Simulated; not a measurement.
Start of a relaxation of zinc blende InAs, (110) cell, strained to Ge (held in plane at the lattice of Ge) (the substrate's cell is 0.3 % off cubic on its mesh, so the two in-plane strains differ):

```yaml
crystal:
  lattice:
    - [4.07765, 0.00000, 0.00000]
    - [0.00000, 5.75065, 0.00000]
    - [0.00000, 0.00000, 4.59514]
  atoms:
    - { symbol: In, position: [0.00000, 0.00000, 0.00000] }
    - { symbol: As, position: [0.50000, 0.25000, 0.00000] }
    - { symbol: In, position: [0.50000, 0.50000, 0.50000] }
    - { symbol: As, position: [0.00000, 0.75000, 0.50000] }
```

Method: PBE (plane waves to 420 eV, PAW). Spin–orbit coupling is left out. Its k-point mesh 8×6×7, Fermi–Dirac width 0.01 eV.

Held fixed: cell quantities a, b, angles; free forces relaxed under 0.01 eV/Å.

Q: What does it relax into, and how much energy is released?

A: The energy falls by 0.175 eV, and the end has space group Imm2, which the start had and the run cannot lower.

```yaml
crystal:
  lattice:
    - [4.07765, 0.00000, 0.00000]
    - [0.00000, 5.75065, 0.00000]
    - [0.00000, 0.00000, 4.64103]
  atoms:
    - { symbol: In, position: [0.00000, 0.98648, 0.00000] }
    - { symbol: As, position: [0.50000, 0.26352, 0.00000] }
    - { symbol: In, position: [0.50000, 0.48648, 0.50000] }
    - { symbol: As, position: [0.00000, 0.76352, 0.50000] }
```
